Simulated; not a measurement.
The reference is BeSe in the zinc blende structure (space group F-43m, No. 216; a = 5.1289 Å).

One thing is altered: a hydrostatic pressure of 5 GPa.

Levels (PAW): PBEsol (420 eV, scalar-relativistic without spin-orbit coupling); r2SCAN (500 eV, no SOC); HSE06 (420 eV, no SOC).

At the geometry relaxed with PBEsol, these levels gave the following band gaps, in shuffled order: (a) 3.31 eV, (b) 2.95 eV, (c) 2.34 eV.

Q: Match each gap to its level.

A: (a) HSE06; (b) r2SCAN; (c) PBEsol.

Single points use the geometry relaxed with PBEsol. HSE06 gaps are upper bounds (no full band path). Load acts through the strain it causes; cell and atoms are relaxed under it. No phonon test of stability was made. No other phases were tried under pressure.
